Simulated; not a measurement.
Li2O (antifluorite), {100} plane, cut in the gap of 1.16 Å between LiLi and O layers, slip along <100>. One fault in a tilted cell, atoms relaxed along the normal alone, height held. The relaxation kept the symmetry of its start, so a lower minimum of less symmetry isn't excluded. Γ-centred 8×8×2 mesh, Fermi-Dirac smearing of 0.05 eV. On the geometry relaxed with PBE (plane waves, PAW), PBE's highest fault energy of the shifts 1/6, 1/3, 1/2 and 2/3 is 1.71 J/m². Spin-orbit coupling is left out.

Problem. What does r2SCAN give on the same geometry, and which way does PBE differ? What does the single point cost against one with a GGA (PBEsol)?

Solution. 1.78 J/m²: PBE lies below it by 4 %. The others differ from it by -8 % (LDA), -7 % (PBEsol). A single point costs under twice PBEsol's. r2SCAN is a yardstick, not the exact value, and runs at PBE's lattice, where the bulk stands at -6.9 GPa in LDA, -2.4 GPa in PBEsol, -2.8 GPa in r2SCAN.
